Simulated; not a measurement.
**BN: x(As) = 0.5, 8 atoms, P-4m2**

Take BN in the zinc blende structure (space group F-43m, No. 216; a = 3.6057 Å) as the base.

The other end (x = 1) is BAs in the zinc blende structure (space group F-43m, No. 216): 13.55 Å³/atom, gap 1.08 eV.

Modification: a fraction x = 0.5 of the N sites is given to As, ordered in a cell of 8 atoms (starting symmetry P-4m2) and fully relaxed.

All numbers come from PBEsol (plane waves to 420 eV, PAW, no spin-orbit coupling). Settings: 11×11×4 k-points, 0.05 eV Fermi–Dirac smearing, for the changed cell.

```tsv
quantity	base	changed	shift
volume per atom	5.86 Å³	9.35 Å³	+3.49 Å³
density	3.52 g/cm³	4.91 g/cm³	+1.39 g/cm³
shortest interatomic distance	1.561 Å	1.698 Å	+0.136 Å
band gap	4.30 eV	0.61 eV	-3.69 eV
gap character (in this cell's own zone, which can be folded)	–	indirect, Γ → Z	–
valence-band top at Γ (three highest levels, from the VBM)	0.00, 0.00, 0.00 eV	0.00, 0.00, -1.83 eV	–
mixing energy	–	+0.635 eV/atom	–
deviation of the volume from the linear (Vegard-type) interpolation	–	-3.6 %	–
bowing parameter b of this ordering, from Eg = (1−x)Eg(0) + x Eg(1) − b x(1−x)	–	8.3 eV	–
mean first-shell distances	–	N–B 1.703 Å (end compound 1.561 Å), As–B 1.965 Å (end compound 2.065 Å)	–
```

Final structure:

```yaml
crystal:
  lattice:
    - [2.98213, 0.00000, 0.00000]
    - [0.00000, 2.98213, 0.00000]
    - [0.00000, 0.00000, 8.41337]
  atoms:
    - { symbol: N, position: [0.50000, 0.00000, 0.40355] }
    - { symbol: As, position: [0.00000, 0.50000, 0.14966] }
    - { symbol: As, position: [0.50000, 0.00000, 0.85034] }
    - { symbol: N, position: [0.00000, 0.50000, 0.59645] }
    - { symbol: B, position: [0.00000, 0.00000, 0.69576] }
    - { symbol: B, position: [0.50000, 0.50000, 0.50000] }
    - { symbol: B, position: [0.00000, 0.00000, 0.30424] }
    - { symbol: B, position: [0.50000, 0.50000, 0.00000] }
```

Cost of the whole job for the changed cell (relaxation, final SCF and bands): around 3 core-minutes (rough).

Each cell is one ordered arrangement of few atoms, which overstates ordering effects compared with a random alloy. No symmetry-breaking start was tried, so stability is untested. Labels are those of the standard path for the cell's own space group.

The program is a code for electronic structure.
